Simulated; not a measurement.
Cubic perovskite BaZrO3, treated with dielectric-dependent PBE hybrid (PAW).

Numerical settings: plane-wave cutoff 460 eV, 6×6×6 k mesh, Fermi–Dirac smearing 0.01 eV, exact-exchange fraction 0.206 as found, scalar-relativistic PAW data made under PBE.

The cell has the measured lattice: a = b = c = 4.191 Å, α = β = γ = 90.00°.

**Question.** What does this level give for the band gap and smallest direct gap on the k points sampled?

**Answer.** 
* **band gap**: 5.06 eV (on the SCF k mesh)
* **smallest direct gap on the k points sampled**: 5.31 eV

Measured, for comparison: band gap 5.3 eV (temperature not stated, no zero-point or thermal correction, first of three measured values (5.3, 4.86, 4.8); as tabulated in Lindman et al. (2015), arXiv:1503.06612).

Note: cell and atoms aren't relaxed at this level (pressure 0.8 GPa).

Spin–orbit coupling is not included.

Static lattice: no zero-point or thermal effects.

Cost on a shared machine: roughly 6 core-minutes.
